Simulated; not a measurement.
## TlCl: pressure series

Consider TlCl in the CsCl type structure (space group Pm-3m, No. 221; a = 3.9001 Å).

Cell and atoms are relaxed at each pressure.

Calculations: PBE (PAW; 420 eV plane waves; scalar-relativistic without spin-orbit coupling).

```tsv
pressure (GPa)	volume per atom (Å³/atom)
-2	33.555
0	29.661
0.9	?
2.1	27.436
4.5	25.738
9	23.618
15	21.773
22.5	20.201
30	19.057
```

Question: Fit the third-order Birch–Murnaghan form P(V) = (3B₀/2)[(V₀/V)^(7/3) − (V₀/V)^(5/3)]·[1 + (3/4)(B₀′ − 4)((V₀/V)^(2/3) − 1)] (squares taken in P) to the rows shown and predict the withheld row.

Answer: Least squares on the printed values gives V₀ = 29.669 Å³/atom, B₀ = 22.3 GPa, B₀′ = 5.0; this predicts 28.597 Å³/atom, and the run gives 28.580 Å³/atom, 0.017 lower.

Load acts through the strain it causes; cell and atoms are relaxed under it. Whether these cells are dynamically stable was not tested. No other phases were tried under pressure.
